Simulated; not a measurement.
# MgS: element substitutions

Base system: MgS in the rock salt structure (space group Fm-3m, No. 225; a = 5.230 Å).

Each row replaces one element on all its sites; cell and atoms are relaxed.

Method: PBE, no spin-orbit coupling.

| variant | band gap | density |
|---|---|---|
| base | 2.76 eV | 2.62 g/cm³ |
| Mg → Ca | 2.38 eV | 2.57 g/cm³ |
| S → O | (withheld) | (withheld) |
| S → C | zero | 2.44 g/cm³ |

**Question.** Some entries are withheld; estimate them.

**Answer.** 
- S → O, band gap: 4.46 eV
- S → O, density: 3.48 g/cm³

No phonon test of stability was made. As relaxed here, MgC is a hypothetical phase, not in the database extracts checked. All final runs are without spin polarisation.
